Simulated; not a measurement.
Worked calculations on one periodic cell of amorphous Hf$_{18}$O$_{37}$Ag$_{2}$: Hf18O37Ag2, 57 atoms, volume 746.3 Å³, made by a melt-quench on the CHGNet potential and relaxed with DFT. O atoms were pushed apart under 1.9 Å during the dynamics, to hinder bonds among them. It is a model cell: composition and starting density were chosen by hand, and all elements were melted together. Cycles of charging were run to anneal it. Calculation: PBE, scalar-relativistic without spin-orbit coupling (plane waves to 420 eV, PAW). Sampling: a 2×2×2 Γ-centred mesh; Fermi-Dirac width 0.02 eV; no spin polarisation. Its volume was held where the quench left it, its shape was free, and it stands at a mean pressure of 1.5 GPa with stress components up to 2.3 GPa; the relaxation ran on the zone centre alone. Its density went from a set 8.95 to 8.95 g/cm³. The cell is small and was quenched far faster than a real film, so it is one sample of the glass.

Four energies for an added electron at PBE on the zone centre alone (charged cells in a uniform background, spin-polarised): neutral at the neutral geometry -319246.154 eV; charged at the neutral geometry -319230.567 eV; charged and relaxed -319230.926 eV; neutral at the charged geometry -319245.571 eV.

Problem. Find the two relaxation energies and their sum, the reorganisation energy.

Solution. On charging: -319230.567 − (-319230.926) = 0.359 eV. On discharging: -319245.571 − (-319246.154) = 0.583 eV. The sum is 0.942 eV. The carrier's level spreads over 10 of the 57 atoms' worth, so it counts as partly localised, most on one Ag atom with neighbours O 2.09 Å, O 2.17 Å, Ag 3.02 Å (neutral geometry). The charging term is uncorrected for the charge's interaction with its periodic images, which is screened by electrons alone at the fixed geometry and by ions too after relaxing, and the carrier can be spread before it relaxes, so this term can be off by some tenths of an eV. The discharging term compares two neutral cells, which have no such image energy. PBE's self-interaction favours spread-out carriers, so a hybrid can localise more.

Four energies for a hole at PBE on the zone centre alone (charged cells in a uniform background, spin-polarised): neutral at the neutral geometry -319246.154 eV; charged at the neutral geometry -319258.337 eV; charged and relaxed -319258.745 eV; neutral at the charged geometry -319245.527 eV.

Problem. Find the two relaxation energies and their sum, the reorganisation energy.

Solution. On charging: -319258.337 − (-319258.745) = 0.408 eV. On discharging: -319245.527 − (-319246.154) = 0.627 eV. The sum is 1.035 eV. The carrier's level spreads over 5 of the 57 atoms' worth, so it counts as localised, most on one Ag atom with neighbours O 2.23 Å, O 2.45 Å, O 2.45 Å, Ag 3.02 Å (neutral geometry). As for the electron, the charging term lacks an image-charge correction and can be off by some tenths of an eV, while the discharging term compares two neutral cells and needs none. PBE's self-interaction favours spread-out carriers, so a hybrid can localise more.
